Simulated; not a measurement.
## Ir: strain along the normal

Ir (fcc, Fm-3m, 13.847 Å³/atom at rest) under an equal strain ε in the (111) plane with the normal axis free, as in a coherent film. LDA in a plane-wave DFT program (PAW, default set), 420 eV, 30×30×30 Γ-centred mesh, Fermi-Dirac smearing 0.10 eV; ions are relaxed within the symmetry of each cell.

Here s stands for strain and y for normal strain.

| strain (%) | normal strain (%) |
|---|---|
| -2.50 | ? |
| -1.25 | 0.67 |
| -0.83 | 0.44 |
| -0.42 | 0.22 |
| 0.00 | 0.00 |
| 0.42 | -0.22 |
| 0.83 | -0.44 |
| 1.25 | -0.66 |

Fit y of the 7 rows that show it with a straight line. Means: s 0, y 0.001. About the means, the sum of products is -2.5777 and the sum of squares of s is 4.8556; the slope is their ratio. Least squares gives y = 0.001 - 0.5309·s. Residuals (row less fit): 0.005, -0.002, -0.004, -0.001, 0.002, 0.000, 0.003; standard error 0.003 (degrees of freedom: 5). The slope, -0.53 ± 0.00, is the elastic response of the normal axis.

### Question
Predict the withheld y at s = -2.50 from the fit, and compare with the calculation.

### Answer
y = 0.001 - 0.5309 × (-2.50) = 1.328%. The calculation gives 1.37%, 0.042% above the prediction (2.1 % of the range of y in the table, the withheld row included). The row lies outside the fitted rows, so this is an extrapolation. The fitted rows scatter by no more than the rounding of the table.

One order more, fitted to all 13 runs of the series, follows each within 0.01, so the miss is the next term of a smooth law. In a metal these values are sensitive to mesh and smearing; energies are taken to zero smearing, stresses follow the free energy. Rows are the converged runs of the series near zero and its far end; series whose fitted rows scatter by over a few per cent of the range, as at a crossing or softening among them, aren't shown in this form. Most that stay on the fit to the last digits aren't either.
